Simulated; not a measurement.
The starting structures come from a database of crystals and need not be the phases stable at ambient conditions.

 Where the default PAW files enter, the runs use the earlier of the program's two default sets.

Data:

```yaml
crystal:
  lattice:
    - [3.08352, 0.00000, 0.00000]
    - [0.00000, 8.05093, 0.00000]
    - [0.00000, -4.02546, 6.97231]
  atoms:
    - { symbol: Ge, position: [0.25000, 0.23548, 0.82915] }
    - { symbol: Ge, position: [0.75000, 0.76452, 0.17085] }
    - { symbol: Ge, position: [0.75000, 0.82915, 0.59367] }
    - { symbol: Ge, position: [0.25000, 0.17085, 0.40633] }
    - { symbol: Ge, position: [0.25000, 0.59367, 0.76452] }
    - { symbol: Ge, position: [0.75000, 0.40633, 0.23548] }
    - { symbol: N, position: [0.25000, 0.33333, 0.66667] }
    - { symbol: N, position: [0.75000, 0.66667, 0.33333] }
    - { symbol: N, position: [0.25000, 0.97272, 0.66963] }
    - { symbol: N, position: [0.75000, 0.02728, 0.33037] }
    - { symbol: N, position: [0.75000, 0.66963, 0.69691] }
    - { symbol: N, position: [0.25000, 0.33037, 0.30309] }
    - { symbol: N, position: [0.25000, 0.69691, 0.02728] }
    - { symbol: N, position: [0.75000, 0.30309, 0.97272] }
```

Space group of this cell: P6_3/m. The cell is taken as given; by PBEsol its mean pressure is 0.6 GPa.

All values below come from PBEsol (plane waves, PAW).

The current runs along the normal of the first two printed vectors; no spin-orbit coupling. Scaled by the factor s: the length along the current (ions clamped). The meshes follow the cell: 10×6×6 and 10×4 across at s = 0.97, 10×6×6 and 10×4 across at s = 1.00, 10×4×4 and 10×4 across at s = 1.03.

```csv
s,mean pressure (GPa),slowest mid-gap decay constant κ (1/Å)
0.97,7.1,0.233
1.00,0.6,0.208
1.03,-4.7,?
```

**Question.** Take the slope of the slowest mid-gap decay constant κ against ln s from the two given rows, extrapolate to s = 1.03, and say what the run there gives.

**Answer.** Slope = (0.233 − 0.208) / ln 0.97 = -0.821 1/Å. The line gives 0.208 + (-0.821) × ln 1.03 = 0.184 1/Å. The run gives 0.178 1/Å, 0.006 1/Å under the line, 24 % of the predicted step.
